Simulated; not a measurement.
Take BN in the zinc blende structure (space group F-43m, No. 216; a = 3.6057 Å) as the base.

Calculations: PBEsol (PAW, scalar-relativistic without spin-orbit coupling).

Before the change:

| Item | Value |
|---|---|
| Pressure | 0.00 GPa |
| Hole mass (degenerate bands, along [100]) | 0.51, 0.52, 0.52 mₑ (at Γ) |

The change: every lattice vector is stretched by 1.00 %; the atoms relax in the strained cell.

Task: Predict the new pressure.

Result: The pressure goes from zero to -10.89 GPa.

Task: How does this affect the hole mass?

Result: The hole mass (degenerate bands, along [100]) goes from 0.51, 0.52, 0.52 mₑ (at Γ) to 0.50, 0.53, 0.53 mₑ (at Γ).

Task: Estimate the mean deformation potential ΔEg/Δln V of the indirect gap (Γ to X).

Result: The mean gap deformation potential ΔEg/Δln V is -1.1 eV.

Masses are band curvatures over ±0.01 Å⁻¹ around the edge. Whether these cells are dynamically stable was not tested.
